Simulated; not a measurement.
## YN, carrier doping

Consider YN in the rock salt structure (space group Fm-3m, No. 225; a = 4.9058 Å).

Carriers are added at fixed cell with a uniform background; the Fermi–Dirac width is that of 300 K.

The values are results of DFT with PBE, PAW potentials and a 420 eV plane-wave cutoff, no SOC, not measurements.

Notes on the quantities. Fermi level from band edge: Fermi level relative to the doped band's edge (positive inside the band; to 0.05 eV).

```
case                      Fermi level from band edge  gap between the host's bands
------------------------  --------------------------  ----------------------------
undoped                                            –                       0.21 eV
electrons 7.0×10^20 cm⁻³                    +0.40 eV                       0.21 eV
electrons 3.0×10^21 cm⁻³                    +0.90 eV                       0.20 eV
electrons 7.0×10^21 cm⁻³                    +1.40 eV                       0.17 eV
electrons 2.0×10^22 cm⁻³                    +2.40 eV                       0.11 eV
holes 7.0×10^20 cm⁻³                        +0.20 eV                       0.24 eV
holes 3.0×10^21 cm⁻³                        +0.45 eV                       0.32 eV
holes 7.0×10^21 cm⁻³                        +0.55 eV                       0.47 eV
holes 2.0×10^22 cm⁻³                        +0.75 eV                       0.96 eV
```

Carriers are added with a uniform compensating background; total energy and stress of such cells depend on the potential's zero and are not compared; many-body gap narrowing is missing at this level. Whether these cells are dynamically stable was not tested. The base started in P3_121 and relaxed to Fm-3m at this level. The zero or small gap of YN can change with the level of theory.
